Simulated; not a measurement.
Consider InSe (space group P-6m2, No. 187; a = 4.036 Å, c = 16.611 Å; a cell from a computed database, its experimental status unchecked; layered, stacked along the Cartesian z axis).

(Cell as relaxed with PBE-D3(BJ).)

Levels (PAW, earlier PAW set): PBE-D3(BJ) (420 eV, spin-orbit coupling left out); r2SCAN+rVV10 (500 eV, no SOC).

Each level relaxes its own structure.

```csv
base,PBE-D3(BJ),r2SCAN+rVV10
volume per atom,29.30 Å³,29.44 Å³
lattice parameter a,4.036 Å,4.019 Å
band gap,0.29 eV,0.80 eV
```

Modification: a free-standing slab of 2 layers (4 atoms, 2 a layer) is cut normal to the stacking axis, with 15 Å of vacuum and the in-plane cell relaxed.

| quantity | PBE-D3(BJ) | r2SCAN+rVV10 |
|---|---|---|
| band gap | 1.63 eV | 1.50 eV |
| excess energy per area of both faces (slab less bulk energy over the cell's area: twice a surface energy) | 0.31 J/m² | 0.25 J/m² |
| shortest interatomic distance | 2.662 Å | 2.642 Å |
| electron mass (in plane) | 0.18 mₑ (at Γ) | 0.17 mₑ (at Γ) |

PBE-D3(BJ)'s band gap lies 0.13 eV above r2SCAN+rVV10's; PBE-D3(BJ)'s excess energy per area of both faces lies 0.06 J/m² above r2SCAN+rVV10's; PBE-D3(BJ)'s shortest interatomic distance lies 0.020 Å above r2SCAN+rVV10's (0.7 %). Neither level is exact; r2SCAN+rVV10 is the comparison here, not a measurement.

The excess energy carries the mismatch between the slab's and the bulk's meshes. Masses are band curvatures over ±0.01 Å⁻¹ around the edge. Stability against distortions was not tested. The zero or small gap of InSe can change with the level of theory.
